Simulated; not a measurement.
**Several settings converged on IrO2 (P4_2/mnm, 6 atoms in the cell)**

```
IrO2
1.0
    4.52250     0.00000     0.00000
    0.00000     4.52250     0.00000
    0.00000     0.00000     3.16575
Ir O
2 4
Direct
  0.00000   0.00000   0.00000
  0.50000   0.50000   0.50000
  0.30800   0.30800   0.00000
  0.80800   0.19200   0.50000
  0.19200   0.80800   0.50000
  0.69200   0.69200   0.00000
```

Base method: PBE (plane waves, PAW).

Base settings: basis.ecutwfc = 420 eV; kpoints.mp_grid.grid = 7 7 10; hamiltonian.xc = pbe; hamiltonian.pseudopotentials = {kind: paw} (the program's default PAW files); scf.occupations.method = fermi_dirac; scf.occupations.width = 0.1 eV.

Core times come from one kind of shared machine, to one figure; runs under 30 s give none.

**Zone-centre phonons against the cutoff**

In this ladder: phonons.method = dfpt.

The mesh stays at the base's, so the ladder's end is converged at best in this setting alone.

Frequencies are those of the unrelaxed cell, without the LO-TO term of polar crystals. A negative value stands for an imaginary frequency.

Only quantities that move along the ladder and can be compared are tabulated.

```tsv
basis.ecutwfc	highest zone-centre frequency (cm⁻¹)	lowest optical frequency (cm⁻¹)	core time / last (rough)
210 eV	932.9	-107.0	0.2
250 eV	760.5	174.6	0.3
295 eV	715.6	173.2	0.3
355 eV	719.3	166.0	0.4
420 eV	720.5	170.2	0.5
505 eV	720.4	169.8	0.6
630 eV	720.1	169.7	1
```

Coarsest basis.ecutwfc that holds the lowest optical frequency within 10 cm⁻¹ of the last step, with all finer ones: 250 eV, at about 0.3 of the last step's time; the step before is off by 280 cm⁻¹.

Coarsest basis.ecutwfc that holds the highest zone-centre frequency within 2 cm⁻¹ of the last step, with all finer ones: 355 eV, at about 0.4 of the last step's time; the step before is off by 4.5 cm⁻¹.

**The force threshold of a relaxation**

On IrO2 (Cmm2, 6 atoms in the cell): one atom moved by 0.15 angstrom.

In this ladder: relax = atoms. The threshold applies to the largest force component, while the table gives the length of the largest force vector, which can therefore exceed the threshold.

The mesh stays at the base's, so the ladder's end is converged at best in this setting alone.

Only quantities that move along the ladder and can be compared are tabulated.

```tsv
relax.f_tol	largest force left (eV/Å)	relaxation steps	core time / last (rough)
0.2 eV/Å	0.0274	4	0.7
0.1 eV/Å	0.0284	4	0.7
0.05 eV/Å	0.0290	4	0.7
0.03 eV/Å	0.0293	4	0.7
0.02 eV/Å	0.0294	4	0.6
0.005 eV/Å	0.0011	5	0.8
0.001 eV/Å	0.0007	6	1
```

Coarsest relax.f_tol that holds the largest force left within 0.02 eV/Å of the last step, with all finer ones: 0.005 eV/Å; the step before is off by 0.029 eV/Å.

On the base run: the starting cell has typed, rounded lattice constants, without a prior relaxation at this level. Its lattice was rescaled by up to half a per cent. Spin polarisation is off.

Keys are those of the program.
